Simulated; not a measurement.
Consider PbSe in the rock salt structure (space group Fm-3m, No. 225; a = 6.1015 Å).

The change: every Se is replaced by S, then cell and atoms are relaxed.

Levels (PAW, earlier PAW set): PBEsol (420 eV, scalar-relativistic without spin-orbit coupling); r2SCAN (500 eV, scalar-relativistic without spin-orbit coupling); HSE06 (420 eV, scalar-relativistic without spin-orbit coupling).

The resulting PbS in one geometry, relaxed with PBEsol, under each level:

| level | band gap | lowest conduction level above the VBM at special points | hole mass | pressure |
|---|---|---|---|---|
| PBEsol | 0.20 eV | L 0.20 eV; W 2.09 eV; K 3.24 eV; U 3.24 eV | – | 0.00 GPa |
| r2SCAN | 0.56 eV | L 0.56 eV; W 2.43 eV; K 3.59 eV; U 3.59 eV | 0.19 mₑ along k, 0.11 mₑ across (at L) | 2.28 GPa |
| HSE06 | 0.73 eV | L 0.73 eV; W 2.71 eV; K 3.91 eV; Γ 6.06 eV | – | – |

Single points use the geometry relaxed with PBEsol. Their cutoffs differ, which shifts pressures a little. HSE06 gaps are upper bounds (no full band path). Spin-orbit coupling, missing from all these runs, narrows the gap at L markedly in lead chalcogenides, so these gaps aren't directly comparable with measured ones. Effective masses come from finite differences of ±0.01 Å⁻¹. Along k means along the line from Γ to the band edge. No phonon test of stability was made. PbS and PbSe are narrow-gap semiconductors in experiment too, so a small gap isn't in itself a sign of the functional's error.
